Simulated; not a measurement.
Consider the formation energy of the neutral V_Sn in SnS (Pnma). Reaction: 16 SnS (Pnma) → cell A + Sn (white tin).

Cell A: a supercell of 32 sites of SnS (Pnma) with one empty Sn site amid 3 S; atoms over 4.5 Å from these centres sit 0.10 Å off their sites on average, so the host itself has distorted; spin state with PBE: run without spin, k-point mesh 2×3×3.
```
CELL_PARAMETERS angstrom
     11.14745     0.00000     0.00000
      0.00000     7.99548     0.00000
      0.00000     0.00000     8.53156
ATOMIC_POSITIONS crystal
  Sn 0.61481 0.12601 0.19337
  Sn 0.87599 0.37500 0.44371
  Sn 0.12555 0.13708 0.06859
  S  0.35753 0.10257 0.98473
  S  0.64502 0.37500 0.48474
  S  0.18428 0.37500 0.26220
  S  0.85130 0.12559 0.23658
  Sn 0.62479 0.12732 0.69724
  Sn 0.38411 0.37500 0.79006
  Sn 0.88312 0.37500 0.94540
  Sn 0.11887 0.13531 0.54343
  S  0.35780 0.09413 0.55280
  S  0.64786 0.37500 0.98734
  S  0.14875 0.37500 0.75890
  S  0.85777 0.12552 0.73804
  Sn 0.61481 0.62399 0.19337
  Sn 0.38547 0.87500 0.31676
  Sn 0.88042 0.87500 0.44298
  Sn 0.12555 0.61292 0.06859
  S  0.35753 0.64743 0.98473
  S  0.64869 0.87500 0.48863
  S  0.15200 0.87500 0.26659
  S  0.85130 0.62441 0.23658
  Sn 0.62479 0.62268 0.69724
  Sn 0.33200 0.87500 0.77833
  Sn 0.87947 0.87500 0.95178
  Sn 0.11887 0.61469 0.54343
  S  0.35780 0.65587 0.55280
  S  0.64396 0.87500 0.98633
  S  0.11365 0.87500 0.75149
  S  0.85777 0.62448 0.73804
```

Reference: Sn (white tin, I4₁/amd), 2 atoms in the cell, k-point mesh 22×22×22 on the run's own vectors. Conventional cell: a = 5.8627 Å, b = 5.8627 Å, c = 3.1682 Å, α = 90.00°, β = 90.00°, γ = 90.00°.

Reference: SnS (Pnma), 32 atoms in the cell, the relaxed perfect crystal repeated, atoms not moved again, k-point mesh 2×3×3 on the run's own vectors.

All numbers come from an electronic-structure code, plane waves with PAW, its PAW set soft_1, cutoff 420 eV, 500 eV for r2SCAN. The structures are at rest with PBE+D3(BJ), within the held lattices; other levels are single points on them. HSE06 runs on coarser k-point meshes, mended by the PBE difference between the two meshes. Some cells are metallic or hold partly filled levels, where a hybrid on a coarse mesh is less sure. Neutral cells; Fermi-Dirac smearing of at most 0.10 eV in the solids, energies taken to zero width. The lattices are those relaxed with PBE+D3(BJ), so at other levels the solids can be strained, which adds to the spread. Larger cells are relaxed from a start prepared with the learned potential CHGNet, on a coarser mesh till forces fall under 0.03 eV/Å, which some starts already meet. A dispersion term (D3(BJ), or D4 for r2SCAN) was computed beside these levels and is taken off wherever the name lacks it. Space groups of crystals are read within 0.01 Å. Static lattices, no vibrational contributions. The structures are the rest points that the relaxations reached, not proven lowest. Spin-orbit coupling is left out. Values are for these cell sizes. Mesh and cell size may move defect energies by 0.1 eV or more. The value holds for the reservoirs listed; other chemical potentials shift it. The host distorts throughout a defect's cell, so the value holds the energy of that distortion too. Cell A has symmetry Pm within 0.02 Å and got no random move, so less symmetric positions, which may lie lower, weren't tried.

### Question
Estimate the value that r2SCAN+D4 returns for this input.

### Answer
1.72 eV, for 16 SnS (Pnma) → cell A + Sn (white tin).

### Question
What do the other levels give, and how wide is the spread?

### Answer
| Method | value (eV) | less r2SCAN+D4 |
|---|---|---|
| PBE+D3(BJ) | 1.94 | 0.22 |
| r2SCAN | 1.59 | -0.13 |
| HSE06 | 1.59 | -0.13 |

The levels shown span 0.35 eV, from r2SCAN (1.59) to PBE+D3(BJ) (1.94).
